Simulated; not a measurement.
PbSe: biaxial strain −3.00 %, plane normal [001], relaxed out of plane

The parent structure is PbSe in the rock salt structure (space group Fm-3m, No. 225; a = 6.1016 Å). Axes: x, y, z lie along the cube axes.

The change: compressive biaxial strain of 3.00 % in the plane normal to [001], as in epitaxy on a mismatched substrate; the out-of-plane cell vector and the atoms relax.

Method: PBEsol (PAW, no SOC). k-mesh 9×9×9 (Γ-centred); smearing 0.05 eV (Fermi–Dirac).

The space group changes from Fm-3m (No. 225) to I4/mmm (No. 139) and the shortest interatomic distance decreases by 0.092 Å to 2.959 Å. The energy increases by 26 meV/atom and the pressure (mean of the normal stresses, compression positive) goes from zero to 3.60 GPa. The band gap drops by 0.09 eV (0.17 eV → 0.08 eV) (uncertain: the edges found look like a band crossing or inverted bands; the changed cell) and the out-of-plane strain is +0.49 %. The ratio −ε⊥/ε∥ amounts to 0.16 and the mean in-plane stress (compression positive) amounts to +5.4 GPa.

Final structure (turned so that z lies along the plane normal):

```
PbSe
1.0
    4.18505     0.00000     0.00000
    0.00000     4.18505     0.00000
    2.09252    -2.09252     3.06587
Pb Se
1 1
Direct
  0.00000   0.00000   0.00000
  0.50000   0.50000   0.00000
```

Spin-orbit coupling, missing from the scalar runs, can matter with Pb. No phonon test of stability was made. A zero or small gap of PbSe can be the functional's error rather than a property of the material.
